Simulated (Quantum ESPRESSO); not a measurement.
Input and output of a self-consistent single point for a sheet of PbO (4 atoms in the cell) (Quantum ESPRESSO)

Computed with PBE, GBRV 1.5 ultrasoft (PBE) pseudopotentials (plane waves; Quantum ESPRESSO 7.5).

This input was run:

```fortran
&control
   calculation = 'scf',
   prefix = 'pbo',
   outdir = './tmp/',
   pseudo_dir = './',
   tprnfor = .true.,
   tstress = .true.,
/
&system
   ibrav = 6,
   celldm(1) = 7.3314948567,
   celldm(3) = 4.218393879876,
   nat = 4,
   ntyp = 2,
   ecutwfc = 40,
   ecutrho = 200,
   occupations = 'smearing',
   smearing = 'gauss',
   degauss = 0.0147,
/
&electrons
   conv_thr = 1.0d-10,
   mixing_beta = 0.5,
/
ATOMIC_SPECIES
Pb   207.2000  pb_pbe_v1.uspp.F.UPF
O     15.9990  o_pbe_v1.2.uspp.F.UPF
ATOMIC_POSITIONS crystal
Pb    0.5000000000    0.0000000000    0.5722820000
Pb    0.0000000000    0.5000000000    0.4277180000
O     0.0000000000    0.0000000000    0.5000000000
O     0.5000000000    0.5000000000    0.5000000000
K_POINTS automatic
5 5 1  0 0 0
```

The program printed (abridged):

```
     G-vector sticks info
     --------------------
     sticks:   dense  smooth     PW     G-vecs:    dense   smooth      PW
     Sum         861     673    193                79463    56781    8811

     bravais-lattice index     =            6
     lattice parameter (alat)  =       7.3315  a.u.
     unit-cell volume          =    1662.3587 (a.u.)^3
     number of atoms/cell      =            4
     number of atomic types    =            2
     number of electrons       =        40.00
     number of Kohn-Sham states=           24
     kinetic-energy cutoff     =      40.0000  Ry
     charge density cutoff     =     200.0000  Ry
     scf convergence threshold =      1.0E-10
     mixing beta               =       0.5000
     number of iterations used =            8  plain     mixing
     Exchange-correlation= SLA  PW   PBE  PBE
                           (   1   4   3   4   0   0   0)

     crystal axes: (cart. coord. in units of alat)
               a(1) = (   1.000000   0.000000   0.000000 )
               a(2) = (   0.000000   1.000000   0.000000 )
               a(3) = (   0.000000   0.000000   4.218394 )

     reciprocal axes: (cart. coord. in units 2 pi/alat)
               b(1) = (  1.000000  0.000000  0.000000 )
               b(2) = (  0.000000  1.000000  0.000000 )
               b(3) = (  0.000000  0.000000  0.237057 )

     ./pb_pbe_v1.uspp.F.UPF
     Pseudo is Ultrasoft + core correction, Zval = 14.0
     Using radial grid of  899 points,  6 beta functions with:
     Q(r) pseudized with  6 coefficients,  rinner =    1.000   1.000   1.000
                                                       1.000   1.000

     ./o_pbe_v1.2.uspp.F.UPF
     Pseudo is Ultrasoft + core correction, Zval =  6.0
     Using radial grid of  737 points,  5 beta functions with:
     Q(r) pseudized with  8 coefficients,  rinner =    0.900   0.900   0.900
                                                       0.900   0.900

     atomic species   valence    mass     pseudopotential
     Pb               14.00   207.20000     Pb( 1.00)
     O                 6.00    15.99900     O ( 1.00)

     16 Sym. Ops., with inversion, found ( 8 have fractional translation)

   Cartesian axes

     site n.     atom                  positions (alat units)
         1        Pb     tau(   1) = (   0.5000000   0.0000000   2.4141109  )
         2        Pb     tau(   2) = (   0.0000000   0.5000000   1.8042830  )
         3        O      tau(   3) = (   0.0000000   0.0000000   2.1091969  )
         4        O      tau(   4) = (   0.5000000   0.5000000   2.1091969  )

     number of k points=     6  Gaussian smearing, width (Ry)=  0.0147
                       cart. coord. in units 2pi/alat
        k(    1) = (   0.0000000   0.0000000   0.0000000), wk =   0.0800000
        k(    2) = (   0.0000000   0.2000000   0.0000000), wk =   0.3200000
        k(    3) = (   0.0000000   0.4000000   0.0000000), wk =   0.3200000
        k(    4) = (   0.2000000   0.2000000   0.0000000), wk =   0.3200000
        k(    5) = (   0.2000000   0.4000000   0.0000000), wk =   0.6400000
        k(    6) = (   0.4000000   0.4000000   0.0000000), wk =   0.3200000

     Dense  grid:    79463 G-vectors     FFT dimensions: (  36,  36, 144)

     Smooth grid:    56781 G-vectors     FFT dimensions: (  30,  30, 125)

     Initial potential from superposition of free atoms

     starting charge      39.9953, renormalised to      40.0000

     negative rho (up, down):  3.409E-02 0.000E+00

     Self-consistent Calculation

     iteration #  1     ecut=    40.00 Ry     beta= 0.50
     Davidson diagonalization with overlap
     ethr =  1.00E-02,  avg # of iterations =  2.0

     negative rho (up, down):  3.283E-02 0.000E+00

     total energy              =    -392.26546254 Ry
     estimated scf accuracy    <       1.56067642 Ry

     iteration #  2     ecut=    40.00 Ry     beta= 0.50
     Davidson diagonalization with overlap
     ethr =  3.90E-03,  avg # of iterations =  4.2

     negative rho (up, down):  3.263E-02 0.000E+00

     total energy              =    -392.39536058 Ry
     estimated scf accuracy    <       2.76538716 Ry

     iteration #  3     ecut=    40.00 Ry     beta= 0.50
     Davidson diagonalization with overlap
     ethr =  3.90E-03,  avg # of iterations =  2.0

     negative rho (up, down):  3.304E-02 0.000E+00

     total energy              =    -392.92823461 Ry
     estimated scf accuracy    <       0.05264239 Ry

   [... 12 blocks of this kind left out ...]

     iteration # 16     ecut=    40.00 Ry     beta= 0.50
     Davidson diagonalization with overlap
     ethr =  7.32E-12,  avg # of iterations =  6.5

     negative rho (up, down):  3.484E-02 0.000E+00

     total energy              =    -392.92951449 Ry
     estimated scf accuracy    <          1.9E-10 Ry

     iteration # 17     ecut=    40.00 Ry     beta= 0.50
     Davidson diagonalization with overlap
     ethr =  4.77E-13,  avg # of iterations =  6.7

     negative rho (up, down):  3.484E-02 0.000E+00

     End of self-consistent calculation

          k = 0.0000 0.0000 0.0000 (  7151 PWs)   bands (ev):

   -18.7954 -18.0772 -15.9588 -15.9588 -15.9448 -15.8790 -15.7864 -15.7478
   -15.7478 -15.7234 -15.7084 -14.2404  -8.0566  -5.3524  -4.4138  -4.4138
    -1.8197  -1.7356  -1.7356  -0.5498   2.3099   2.3110   3.9295   4.4951

          k = 0.0000 0.2000 0.0000 (  7121 PWs)   bands (ev):

   -18.7004 -18.1249 -15.9521 -15.9397 -15.9096 -15.8420 -15.8327 -15.7461
   -15.7250 -15.7137 -15.6056 -14.3520  -7.9914  -5.7165  -4.4457  -4.1762
    -2.3177  -2.0164  -1.7822  -0.5793   2.9720   3.0396   4.0505   4.4088

   [... 4 blocks of this kind left out ...]

     the Fermi energy is     0.9434 ev

!    total energy              =    -392.92951449 Ry
     estimated scf accuracy    <          1.1E-11 Ry
     smearing contrib. (-TS)   =      -0.00000000 Ry
     internal energy E=F+TS    =    -392.92951449 Ry

     The total energy is F=E-TS. E is the sum of the following terms:
     one-electron contribution =   -1228.40833672 Ry
     hartree contribution      =     631.05153100 Ry
     xc contribution           =    -141.59458556 Ry
     ewald contribution        =     346.02187679 Ry

     convergence has been achieved in  17 iterations

     negative rho (up, down):  3.484E-02 0.000E+00

     Forces acting on atoms (cartesian axes, Ry/au):

     atom    1 type  1   force =     0.00000000    0.00000000    0.05143031
     atom    2 type  1   force =     0.00000000    0.00000000   -0.05143031
     atom    3 type  2   force =     0.00000000    0.00000000    0.00000000
     atom    4 type  2   force =     0.00000000    0.00000000    0.00000000

     Total force =     0.072733     Total SCF correction =     0.000005

     negative rho (up, down):  3.484E-02 0.000E+00
          total   stress  (Ry/bohr**3)                   (kbar)     P=       26.27
   0.00019917   0.00000000   0.00000000           29.30        0.00        0.00
   0.00000000   0.00019917   0.00000000            0.00       29.30        0.00
   0.00000000   0.00000000   0.00013732            0.00        0.00       20.20

   JOB DONE.
```

The run converged in 17 iterations.

The starting cell was generated: these elements placed on a structure prototype, without a prior relaxation; it need not be a known phase or ordering of this composition. Its lattice was rescaled in the plane by a random factor within 2.5 % of one. Forces in this geometry exceed 1 eV/Å.

Cost on one core of a shared machine: roughly 60 s.
